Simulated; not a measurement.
Pressure series in GaN

The parent structure is GaN in the wurtzite structure (space group P6_3mc, No. 186; a = 3.219 Å, c = 5.244 Å).

Cell and atoms are relaxed at each pressure.

Method: Kohn–Sham DFT with the PBE functional, run with PAW and 420 eV plane waves, no spin-orbit coupling, earlier PAW set.

```csv
pressure (GPa),band gap (eV)
-2,1.63
-1,?
0,1.71
4.2,1.86
9,2.02
18,2.28
```

Task: Fit E_g = E₀ + αP + βP² to the rows shown and predict the withheld row.

Result: Least squares on the printed values gives E₀ = 1.71 eV, α = 37.7 meV/GPa, β = -0.33 meV/GPa² (largest residual 0.00 eV); this predicts 1.67 eV, and the run gives 1.67 eV, in agreement.

Load acts through the strain it causes; cell and atoms are relaxed under it. Whether these cells are dynamically stable was not tested. Wurtzite GaN turns to the denser rock-salt phase only at pressures well above those in the table; that phase was not computed.
